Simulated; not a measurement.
Take TiO2 in the rutile structure (space group P4_2/mnm, No. 136; a = 4.6434 Å, c = 2.9638 Å) as the base. Axes: x, y, z lie along a, b, c of the conventional cell.

Calculations: DFT with PBE, PAW potentials and a 420 eV plane-wave cutoff, spin-orbit coupling left out.

Perturbation: tensor shear ε_xz = +1.33 % (engineering shear γ = 0.0266), atoms relaxed at fixed cell.

**Question.** Predict the stress tensor and what it implies for the stiffness.

**Answer.** Stress of the strained cell less that of the base (GPa, compression positive):
```
   0.07    0.00   -3.07
   0.00    0.08    0.00
  -3.07    0.00    0.01
```

Then −Δσ/γ with γ = 2ε = 0.0266 gives secant stiffness values (nonlinear terms included at this strain): C55 ≈ 115 GPa.

Stability against distortions was not tested. The final runs are not spin-polarised.
